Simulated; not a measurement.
# Response to strain in Ag2O

Consider Ag2O (space group Pn-3m, No. 224; a = 4.7067 Å). Axes: x, y, z lie along the cube axes.

Strains are applied to the cell and any free atomic positions relax.

Computed with Kohn–Sham DFT with the PBEsol functional, run with PAW and 420 eV plane waves, without spin-orbit coupling.

Notes on the quantities. energy relative to the base: free energy F; pressure: mean of the normal stresses, compression positive.

```json
[
 {"variant": "base", "energy relative to the base": "0 meV/atom", "pressure": "0.0 GPa", "shortest interatomic distance": "3.851 bohr"},
 {"variant": "uniaxial strain ε_zz = −3.00 %", "energy relative to the base": "+4.5 meV/atom", "pressure": "2.8 GPa", "shortest interatomic distance": "3.813 bohr"},
 {"variant": "uniaxial strain ε_zz = −2.40 %", "energy relative to the base": "+2.8 meV/atom", "pressure": "2.2 GPa", "shortest interatomic distance": "3.821 bohr"},
 {"variant": "uniaxial strain ε_zz = −1.80 %", "energy relative to the base": "+1.6 meV/atom", "pressure": "1.7 GPa", "shortest interatomic distance": "3.828 bohr"},
 {"variant": "uniaxial strain ε_zz = −1.20 %", "energy relative to the base": "+0.7 meV/atom", "pressure": "1.1 GPa", "shortest interatomic distance": "3.836 bohr"},
 {"variant": "uniaxial strain ε_zz = −0.60 %", "energy relative to the base": "+0.2 meV/atom", "pressure": "0.5 GPa", "shortest interatomic distance": "3.844 bohr"}
]
```

No phonon test of stability was made. No Hubbard U is applied, and correlation can decide whether such a compound is a metal. All final runs are without spin polarisation.
